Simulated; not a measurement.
## ZnS: energy against strain

ZnS (zinc blende, F-43m, 20.162 Å³/atom at rest, cube axes along x, y and z) under a strain ε along a cube axis (axis z), the other axes held. PBE in a plane-wave DFT program (PAW, default set), 420 eV, 10×10×10 Γ-centred mesh, Fermi-Dirac smearing 0.05 eV; ions are relaxed within the symmetry of each cell.

Here s stands for strain and y for E less E0.

```
strain (%)  E less E0 (meV/atom)
----------  --------------------
-1.50                       1.40
-1.00                       0.62
-0.50                       0.16
0.00                        0.00
0.50                        0.14
1.00                        0.60
1.50                        1.34
3.00                           ?
```

Q: Fit y against s with a parabola, and predict the withheld value at s = 3.00.

A: Least squares gives y = -0.001 - 0.0171·s + 0.6095·s². Residuals (row less fit): 0.004, -0.006, 0.000, 0.001, -0.003, 0.009, -0.005; standard error 0.006 (degrees of freedom: 4). Twice the quadratic coefficient over the volume, 2 × 0.6095 meV × 10⁴ × 0.1602 / 20.162 Å³, is the elastic constant C11 = 97 ± 0.4 GPa. At the withheld row, y = -0.001 - 0.0171 × 3.0 + 0.6095 × 3.0² = 5.433 meV/atom. The calculation gives 5.34 meV/atom, 0.093 meV/atom below the prediction (1.7 % of the range of y in the table). The row lies outside the fitted rows, so this is an extrapolation. From the scatter of the fitted rows alone, a prediction at this place has a standard error of 0.024 meV/atom, so the miss is 3.9 times that.

One order more, fitted to all 13 runs of the series, follows each within 0.01, so the miss is the next term of a smooth law. Rows are the converged runs of the series near zero and its far end; series whose fitted rows scatter by over a few per cent of the range, as at a crossing or softening among them, aren't shown in this form. Most that stay on the fit to the last digits aren't either.
